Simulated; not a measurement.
How the bulk modulus of NiAs-type NiAs moves with the method

No measured value is used here.

### Question
Put these levels in order of the bulk modulus that they give for NiAs-type NiAs, smallest first: PBE, PBEsol-D3(BJ), r²SCAN.

### Answer
PBE (133 GPa), r²SCAN (148 GPa), PBEsol-D3(BJ) (167 GPa)

Unless a cell is named, each level is at its own relaxed cell (PBE 14.52, PBEsol-D3(BJ) 13.42, r²SCAN 14.09 Å³/atom).

The crystal itself was run without spin with PBE, r²SCAN, PBEsol-D3(BJ); a magnetic state was not tried in these runs. Each level is taken at its own relaxed cell. Cutoffs differ between the levels. The program's density-functional and Hartree–Fock values are scalar-relativistic unless marked +SOC, with PAW data made under PBE.
